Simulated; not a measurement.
free sheet of monolayer 1H WTe2 [a metastable form]: Te32W16, 3 atomic planes, area 175 Å², cell height 16.6 Å with vacuum; both faces free, started from the relaxed sheet, in-plane cell fixed at 1.000 times the relaxed lattice. Level of theory: PBE, large-core Te (plane waves, PAW). Mean temperature 910 K, 12.0 ps sampled after 8.8 ps of Langevin dynamics; k-points: Γ only; no spin polarisation or spin-orbit coupling.

A denser in-plane k-mesh moves the forces of one frame by 0.02 eV/Å rms. Bonds are counted up to Te-W 3.15 Å; heights count from the centre of mass.

```csv
plane (from the bottom),atoms,start height (Å),mean height (Å),spread of site heights (Å),"rms motion, normal (Å)","rms motion, in plane (Å)",in-plane shift from the start (Å),coordination
1,Te16,-1.81,-1.83,0.00,0.13,0.13,0.00,3.0
2,W16,0.00,?,?,?,?,?,?
3,Te16,1.81,?,?,?,?,?,?
```

**Question.** What belongs in the gaps?

**Answer.** 
- 3, mean height (Å): 1.83
- 3, spread of site heights (Å): 0.00
- 3, rms motion, normal (Å): 0.13
- 3, rms motion, in plane (Å): 0.13
- 3, in-plane shift from the start (Å): 0.01
- 3, coordination: 3.0
- 2, mean height (Å): 0.00
- 2, spread of site heights (Å): 0.00
- 2, rms motion, normal (Å): 0.12
- 2, rms motion, in plane (Å): 0.12
- 2, in-plane shift from the start (Å): 0.01
- 2, coordination: 6.0
